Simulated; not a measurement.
# Several settings converged on a (001) slab of MoSi2 (cut from a parent of space group no. 139; 6 atoms in the cell)

```xyz
6
Lattice="3.1940 0.0000 0.0000 0.0000 3.1940 0.0000 0.0000 0.0000 20.4829" Properties=species:S:1:pos:R:3 pbc="T T T"
Si     1.5970     1.5970    13.4829
Si     0.0000     0.0000     7.0000
Mo     0.0000     0.0000    12.1941
Si     0.0000     0.0000     9.5775
Si     1.5970     1.5970    10.9053
Mo     1.5970     1.5970     8.2887
```

Base method: PBE (plane waves, PAW).

Base settings: basis.ecutwfc = 420 eV; kpoints.mp_grid.grid = 9 9 1; hamiltonian.xc = pbe; hamiltonian.pseudopotentials = {kind: paw} (the program's default PAW files); scf.occupations.method = gaussian; scf.occupations.width = 0.1 eV.

The count of work is k-points × plane waves × bands × iterations; it is no time. 

**The k-point mesh**

Only quantities that move along the ladder and can be compared are tabulated.

```csv
kpoints.mp_grid.grid,free energy less the last step's (meV/atom),largest difference of a force vector from the last step's (eV/Å),count of work / last
2 2 1,114.52,1.909,0.041
3 3 1,68.13,0.383,0.037
4 4 1,11.79,0.144,0.065
5 5 1,-1.33,0.100,0.065
6 6 1,2.37,0.076,0.095
7 7 1,0.74,0.072,0.11
8 8 1,-0.99,0.082,0.14
9 9 1,2.17,0.022,0.14
10 10 1,0.43,0.026,0.20
12 12 1,0.22,0.008,0.27
14 14 1,-0.06,0.009,0.34
16 16 1,-0.11,0.010,0.43
19 19 1,0.05,0.005,0.52
23 23 1,0.02,0.008,0.74
26 26 1,0.00,0.000,1.0
```

Coarsest kpoints.mp_grid.grid that holds the forces within 0.02 eV/Å of the last step, with all finer ones: 12 12 1, at 0.27 of the last step's count of work; the step before is off by 0.026 eV/Å.

Coarsest kpoints.mp_grid.grid that holds the free energy within 0.5 meV/atom of the last step, with all finer ones: 10 10 1, at 0.20 of the last step's count of work; the step before is off by 2.2 meV/atom.

**The depth of the slab**

Surface energy = (E_slab − N e_bulk)/2A, with e_bulk from the bulk crystal on its finest mesh (1639 k-points); errors per atom of slab and bulk, whose meshes differ, grow with N. The bulk cell stands at 4.9 GPa at this level, so the slab is strained in the plane.

The mesh stays at the base's, so the ladder's end is converged at best in this setting alone.

Only quantities that move along the ladder and can be compared are tabulated.

| atoms | unrelaxed surface energy (J/m²) | count of work / last |
|---|---|---|
| 6 | 2.316 | 0.091 |
| 12 | 2.355 | 0.32 |
| 18 | 2.360 | 0.68 |
| 24 | 2.362 | 1.0 |

Smallest size that holds the unrelaxed surface energy within 0.01 J/m² of the last step, with all finer ones: 12, at 0.32 of the last step's count of work; the step before is off by 0.046 J/m².

On the base run: the starting cell has typed, rounded lattice constants, without a prior relaxation at this level. The slab is cut from that crystal, and its faces are unrelaxed. Its lattice was rescaled by up to half a per cent. Spin polarisation is off.

Keys are those of the program.
